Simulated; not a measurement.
Take Cr2GaC (space group P6_3/mmc, No. 194; a = 2.832 Å, c = 12.383 Å; non-magnetic; a cell from a computed database, its experimental status unchecked) as the base. Axes: x lies along a and z along c of the hexagonal cell.

Calculations: Kohn–Sham DFT with the PBEsol functional, run with PAW and 420 eV plane waves, spin-orbit coupling left out.

Perturbation: every lattice vector is stretched by 2.85 %; the atoms relax in the strained cell.

Q: Predict the stress tensor and what it implies for the stiffness.

A: Stress of the strained cell less that of the base (GPa, compression positive):
```
  -13.3     0.0     0.0
    0.0   -13.3     0.0
    0.0     0.0   -14.5
```

Then B = −ΔP/(ΔV/V₀) with ΔV/V₀ = 0.0880 gives secant stiffness values (nonlinear terms included at this strain): B (at held cell shape, above the free-shape value) ≈ 156 GPa.

As a check, the harmonic strain energy −½ V₀ Δσ:ε is 39 meV/atom; the computed energy rise is 44 meV/atom.

No phonon test of stability was made. Seeded moments were not kept for the base. The final runs are not spin-polarised. Cr2GaC has a high density of states at the Fermi level and may be magnetic at this level.
